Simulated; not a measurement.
Start from Ag in the fcc (Cu type) structure (space group Fm-3m, No. 225; a = 4.148 Å; relaxed with 0.1 eV smearing). Axes: x, y, z lie along the cube axes.

Method: PBE (PAW; 420 eV plane waves; scalar-relativistic without spin-orbit coupling).

Strains are applied to the cell and any free atomic positions relax; under biaxial strain the out-of-plane vector relaxes too.

One change was made to it. Results:

```csv
quantity,base,after
"pressure (mean of the normal stresses, compression positive)",0.0 GPa,1.5 GPa
energy relative to the base (free energy F),0 meV/atom,+5.9 meV/atom
```

Question: Name the change that was made.
A. biaxial strain −1.00 %, plane normal [001], relaxed out of plane
B. biaxial strain +3.00 %, plane normal [001], relaxed out of plane
C. biaxial strain −0.50 %, plane normal [001], relaxed out of plane
D. biaxial strain −2.50 %, plane normal [001], relaxed out of plane
E. biaxial strain +0.50 %, plane normal [001], relaxed out of plane

Answer: D, biaxial strain −2.50 %, plane normal [001], relaxed out of plane. For comparison, the pressure in the other runs: biaxial strain +3.00 %, plane normal [001], relaxed out of plane gives -1.0 GPa; biaxial strain −1.00 %, plane normal [001], relaxed out of plane gives 0.5 GPa; biaxial strain +0.50 %, plane normal [001], relaxed out of plane gives -0.2 GPa; biaxial strain −0.50 %, plane normal [001], relaxed out of plane gives 0.2 GPa.

Stability against distortions was not tested.
